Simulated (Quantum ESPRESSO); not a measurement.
Converging the k-point mesh at a smearing width of 0.02 eV: Be (P-3m1, 2 atoms in the cell)

```yaml
crystal:
  lattice:
    - [1.13928, -1.97328, 0.00000]
    - [1.13928, 1.97328, 0.00000]
    - [0.00000, 0.00000, 3.56210]
  atoms:
    - { symbol: Be, position: [0.33333, 0.66667, 0.26404] }
    - { symbol: Be, position: [0.66667, 0.33333, 0.75000] }
```

Computed with PBE, PSlibrary PAW (PBE) pseudopotentials (plane waves; Quantum ESPRESSO).

Base settings: ecutwfc = 40 Ry; ecutrho = 240 Ry; occupations = smearing; smearing = fermi-dirac; degauss = 0.0073499 Ry; potentials = {Be: Be.pbe-n-kjpaw_psl.1.0.0.UPF}; K_POINTS = automatic 16 16 9 0 0 0; conv_thr = 1e-10 Ry; mixing_beta = 0.4.

In this ladder: degauss = 0.00147 Ry.

Only quantities that move along the ladder and can be compared are tabulated.

The count of work is k-points × plane waves × bands × iterations; it is no time. Core times come from one kind of shared machine, to one figure; runs under 30 s give none.

The starting cell has typed, rounded lattice constants, without a prior relaxation at this level. Its lattice was rescaled by up to half a per cent. One atom was moved a little off its site on purpose.

Steps (K_POINTS): automatic 6 6 3 0 0 0; automatic 7 7 4 0 0 0; automatic 8 8 5 0 0 0; automatic 10 10 6 0 0 0; automatic 12 12 7 0 0 0; automatic 15 15 8 0 0 0; automatic 18 18 10 0 0 0; automatic 22 22 12 0 0 0; automatic 32 32 18 0 0 0; automatic 39 39 22 0 0 0.

**Question.** What is the coarsest K_POINTS that holds the forces within 0.005 eV/Å of the last step, with all finer ones?

**Answer.** automatic 15 15 8 0 0 0, at 0.063 of the last step's count of work; the step before is off by 0.006 eV/Å.

**Question.** What is the coarsest K_POINTS that holds the free energy within 0.5 meV/atom of the last step, with all finer ones?

**Answer.** automatic 22 22 12 0 0 0, at 0.19 of the last step's count of work and about 0.3 of the last step's time; the step before is off by 2.3 meV/atom.

**Question.** What is the coarsest K_POINTS that holds the pressure within 0.05 GPa of the last step, with all finer ones?

**Answer.** automatic 15 15 8 0 0 0, at 0.063 of the last step's count of work; the step before is off by 0.05 GPa.

| K_POINTS | free energy less the last step's (meV/atom) | pressure (GPa) | largest difference of a force vector from the last step's (eV/Å) | count of work / last | core time / last (rough) |
|---|---|---|---|---|---|
| automatic 6 6 3 0 0 0 | 52.44 | -1.11 | 0.031 | 0.0040 | – |
| automatic 7 7 4 0 0 0 | 55.96 | -0.88 | 0.011 | 0.0092 | – |
| automatic 8 8 5 0 0 0 | 8.43 | -1.62 | 0.002 | 0.011 | – |
| automatic 10 10 6 0 0 0 | 11.89 | -1.35 | 0.011 | 0.022 | – |
| automatic 12 12 7 0 0 0 | -4.79 | -1.70 | 0.006 | 0.030 | – |
| automatic 15 15 8 0 0 0 | 0.72 | -1.67 | 0.002 | 0.063 | – |
| automatic 18 18 10 0 0 0 | 2.31 | -1.65 | 0.001 | 0.099 | – |
| automatic 22 22 12 0 0 0 | -0.21 | -1.65 | 0.001 | 0.19 | 0.3 |
| automatic 32 32 18 0 0 0 | 0.21 | -1.64 | 0.001 | 0.51 | 0.6 |
| automatic 39 39 22 0 0 0 | 0.00 | -1.64 | 0.000 | 1.0 | 1 |
